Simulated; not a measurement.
# Re: response to strain

Base system: Re in the hcp (Mg type) structure (space group P6_3/mmc, No. 194; a = 2.7764 Å, c = 4.4809 Å; relaxed with 0.1 eV smearing).

Strains are applied to the cell and any free atomic positions relax.

The values are results of PBE (PAW; 420 eV plane waves; no spin-orbit coupling), not measurements.

Candidates:
(a) isotropic strain +3.00 %
(b) isotropic strain +2.50 %
(c) isotropic strain −2.00 %
(d) isotropic strain −1.50 %

Notes on the quantities. energy relative to the base: free energy F.

Problem. Order them by energy relative to the base, highest first.

Solution. (a) isotropic strain +3.00 % (+124 meV/atom), (b) isotropic strain +2.50 % (+88 meV/atom), (c) isotropic strain −2.00 % (+66 meV/atom), (d) isotropic strain −1.50 % (+36 meV/atom)

Stability against distortions was not tested. The final runs are not spin-polarised.
